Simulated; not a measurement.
For Hf2SiN (model structure, started from the MAX type, P6₃/mmc, No. 194, 8 atoms in the cell), LDA (PAW) gives:

```
Item                       Result
-------------------  ------------
lattice constant a        3.153 Å
lattice parameter c      13.185 Å
bulk modulus B0           196 GPa
cohesive energy      7.89 eV/atom
```

**Question.** What does r²SCAN (plane waves, PAW) give for the same quantities?

**Answer.** 
- lattice constant a: 3.202 Å (increases by 1.6 %)
- lattice parameter c: 13.297 Å (grows by 0.8 %)
- bulk modulus: 184 GPa (drops by 6.1 %)
- cohesive energy: 6.72 eV/atom (decreases by 1.17 eV/atom)

Changes are worked out from the printed values.

Unless a cell is named, each level is at its own relaxed cell (LDA 14.19, r²SCAN 14.76 Å³/atom).

Levels without +SOC leave out spin–orbit coupling, which shifts energies and cells of such heavy elements.

Caveats: the bulk modulus is −V dP/dV from two relaxed cells at ±2 % in volume (LDA, r²SCAN). The program's density-functional and Hartree–Fock values are scalar-relativistic unless marked +SOC, with PAW data made under PBE.

A model structure was made by putting elements into a prototype or built by hand; it is no filed structure, need not be a known phase, and can be a saddle point held by its symmetry.

The program is an electronic-structure code.
